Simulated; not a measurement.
A structure of Ru-slab on HfN(111), Hf-ended-slab (a run towards one local minimum of the spacing) (layers strained to one cell) off equilibrium:

```
CELL_PARAMETERS angstrom
      5.49537     0.00000     0.00000
     -2.74769     4.75913     0.00000
      0.00000     0.00000    34.97200
ATOMIC_POSITIONS crystal
  Hf 0.33333 0.33333 0.25735
  Hf 0.66667 0.00000 0.25735
  Hf 0.00000 0.66667 0.25735
  N  0.33333 0.00000 0.29466
  N  0.66667 0.66667 0.29466
  N  0.00000 0.33333 0.29466
  Hf 0.00000 0.00000 0.33197
  Hf 0.33333 0.66667 0.33197
  Hf 0.66667 0.33333 0.33197
  N  0.33333 0.33333 0.36928
  N  0.66667 0.00000 0.36928
  N  0.00000 0.66667 0.36928
  Hf 0.33333 0.00000 0.40659
  Hf 0.66667 0.66667 0.40659
  Hf 0.00000 0.33333 0.40659
  N  0.00000 0.00000 0.44390
  N  0.33333 0.66667 0.44390
  N  0.66667 0.33333 0.44390
  Hf 0.33333 0.33333 0.48121
  Hf 0.66667 0.00000 0.48121
  Hf 0.00000 0.66667 0.48121
  Ru 0.16667 0.83333 0.55949
  Ru 0.16667 0.33333 0.55949
  Ru 0.66667 0.83333 0.55949
  Ru 0.66667 0.33333 0.55949
  Ru 0.00000 0.00000 0.62054
  Ru 0.00000 0.50000 0.62054
  Ru 0.50000 0.00000 0.62054
  Ru 0.50000 0.50000 0.62054
  Ru 0.16667 0.83333 0.68159
  Ru 0.16667 0.33333 0.68159
  Ru 0.66667 0.83333 0.68159
  Ru 0.66667 0.33333 0.68159
  Ru 0.00000 0.00000 0.74264
  Ru 0.00000 0.50000 0.74264
  Ru 0.50000 0.00000 0.74264
  Ru 0.50000 0.50000 0.74264
```

Computed with PBE+D3(BJ) (plane waves to 420 eV, PAW). No spin–orbit coupling; the runs are not spin-polarised. Its k-point mesh 7×7×1, Fermi–Dirac width 0.05 eV. A dipole correction is on.

Task: What forces act on the atoms (eV/Å, in the order given)?

Result: 
```
atom      Fx      Fy      Fz
----  ------  ------  ------
Hf1   -0.006  -0.002   0.328
Hf2    0.005  -0.004   0.328
Hf3    0.001   0.006   0.328
N4    -0.004   0.001   0.204
N5     0.003   0.003   0.204
N6     0.001  -0.004   0.204
Hf7    0.000   0.000  -1.223
Hf8    0.000   0.000  -1.216
Hf9    0.000   0.000  -1.208
N10    0.006  -0.004   0.022
N11    0.000   0.007   0.022
N12   -0.006  -0.003   0.022
Hf13   0.038   0.052   1.163
Hf14   0.026  -0.059   1.163
Hf15  -0.064   0.007   1.163
N16    0.000   0.000  -0.050
N17    0.000   0.000  -0.055
N18    0.000   0.000  -0.244
Hf19   0.594   0.045   1.411
Hf20  -0.336   0.493   1.411
Hf21  -0.259  -0.537   1.411
Ru22   0.090   0.442  -0.718
Ru23  -0.428  -0.143  -0.718
Ru24   0.338  -0.299  -0.718
Ru25   0.000   0.000  -0.896
Ru26   0.000   0.000  -0.244
Ru27   0.017   0.047  -0.077
Ru28   0.032  -0.039  -0.077
Ru29  -0.050  -0.009  -0.077
Ru30   0.015  -0.016   0.428
Ru31   0.007   0.021   0.428
Ru32  -0.021  -0.005   0.428
Ru33   0.000   0.000   0.336
Ru34   0.000   0.000  -0.881
Ru35   0.020  -0.005  -0.867
Ru36  -0.015  -0.015  -0.867
Ru37  -0.005   0.020  -0.867
```
